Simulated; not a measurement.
Starting geometry of a relaxation of a model of amorphous In9Ga9Zn9O38Si, as a machine-learned potential (CHGNet) left it. It is a model cell: composition and starting density were chosen by hand, and all elements were melted together.

```
CELL_PARAMETERS angstrom
      9.42978     0.00000     0.00000
      0.00000     9.42978     0.00000
      0.00000     0.00000     9.42978
ATOMIC_POSITIONS crystal
  In 0.00054 0.56572 0.19173
  In 0.19399 0.11192 0.00718
  In 0.84767 0.88922 0.03017
  In 0.56235 0.24596 0.95655
  In 0.94704 0.39443 0.85921
  In 0.77430 0.73522 0.38577
  In 0.32118 0.49168 0.71370
  In 0.70245 0.06205 0.38347
  In 0.70549 0.53148 0.66227
  Ga 0.32796 0.89802 0.78416
  Ga 0.34340 0.46403 0.08360
  Ga 0.64840 0.90843 0.71980
  Ga 0.13780 0.68649 0.89063
  Ga 0.90104 0.22864 0.14296
  Ga 0.10597 0.02331 0.34863
  Ga 0.41844 0.16976 0.26854
  Ga 0.67486 0.60732 0.02741
  Ga 0.25500 0.72593 0.32988
  Zn 0.62246 0.43532 0.29159
  Zn 0.47686 0.74592 0.50366
  Zn 0.81495 0.14993 0.75385
  Zn 0.90628 0.29013 0.46999
  Zn 0.06548 0.61317 0.56080
  Zn 0.47473 0.89199 0.11306
  Zn 0.97043 0.90443 0.63750
  Zn 0.19021 0.36186 0.37737
  Zn 0.49063 0.20664 0.63387
  O  0.60424 0.09864 0.77379
  O  0.12658 0.04251 0.54942
  O  0.76091 0.27321 0.28823
  O  0.77863 0.55460 0.87055
  O  0.78889 0.24652 0.95770
  O  0.31547 0.59226 0.92028
  O  0.08642 0.82615 0.34685
  O  0.64650 0.87718 0.51879
  O  0.63714 0.79750 0.00928
  O  0.01993 0.37725 0.07131
  O  0.00085 0.71970 0.02406
  O  0.48285 0.79592 0.72155
  O  0.31288 0.92092 0.97764
  O  0.61792 0.57057 0.45958
  O  0.84253 0.35491 0.65825
  O  0.22577 0.58389 0.19483
  O  0.77590 0.59159 0.20546
  O  0.37209 0.36200 0.27374
  O  0.03103 0.20607 0.32197
  O  0.82948 0.92373 0.80205
  O  0.98789 0.05852 0.07735
  O  0.28460 0.63328 0.51723
  O  0.14730 0.82376 0.74854
  O  0.33565 0.28773 0.97875
  O  0.01928 0.47978 0.40425
  O  0.54597 0.09891 0.13528
  O  0.84965 0.08668 0.55227
  O  0.07596 0.18846 0.79943
  O  0.09585 0.53249 0.75858
  O  0.25893 0.06534 0.22939
  O  0.52056 0.39404 0.73122
  O  0.23812 0.30928 0.58693
  O  0.32929 0.09024 0.72645
  O  0.50863 0.15123 0.44152
  O  0.79790 0.91013 0.25310
  O  0.55110 0.46132 0.08135
  O  0.88080 0.70492 0.58114
  O  0.42976 0.80251 0.30116
  Si 0.18277 0.16064 0.66310
```

The numbers are results of PBE, scalar-relativistic without spin-orbit coupling (plane waves to 420 eV, PAW), not measurements. Sampling: the zone centre alone; Fermi-Dirac width 0.02 eV; no spin polarisation. The cell may change its shape at fixed volume.

Cut-offs for bonds: In-In 3.12 Å, In-Ga 2.90 Å, In-Zn 2.90 Å, In-O 2.66 Å, In-Si 2.78 Å, Ga-Ga 2.68 Å, Ga-Zn 2.68 Å, Ga-O 2.42 Å, Ga-Si 2.56 Å, Zn-Zn 2.68 Å, Zn-O 2.44 Å, Zn-Si 2.56 Å, O-O 1.58 Å, O-Si 2.12 Å, Si-Si 2.60 Å. Two cations that share two anions don't count as bonded, nor two that share one unless they lie closer than In-In 3.04 Å, In-Ga 2.82 Å, In-Zn 2.82 Å, In-Si 2.71 Å, Ga-Ga 2.61 Å, Ga-Zn 2.61 Å, Ga-Si 2.49 Å, Zn-Zn 2.61 Å, Zn-Si 2.49 Å, Si-Si 2.38 Å.

**Question.** What does the relaxation do?

**Answer.** The energy falls by 13 meV/atom in 14 steps, and the largest force component goes from 0.42 to 0.016 eV/Å. Self-consistency was reached. Stress components of up to 1.6 GPa stay. Mean coordination at one set of cut-offs (metal atoms count anions alone where O, N, F or Cl are present): In 5.22 to 5.22, Ga 4.22 to 4.44, Zn 4.44 to 4.44, O 3.39 to 3.45, Si 4.00 to 4.00.

**Question.** Which 12 atoms move most, and how (Å, apart from the cell's own change and a common shift)?

**Answer.** 
```csv
atom,dx,dy,dz
In9,-0.38,-0.35,0.06
Ga12,-0.05,-0.17,0.35
O64,0.27,0.26,-0.08
O61,0.13,0.25,0.05
Zn27,-0.13,-0.23,0.11
Zn23,0.13,0.23,-0.10
O48,0.20,-0.03,0.19
Zn19,0.25,0.09,-0.02
O58,-0.18,-0.18,0.05
O36,0.03,0.15,-0.20
O28,-0.06,-0.11,0.19
In7,-0.14,-0.15,-0.07
```
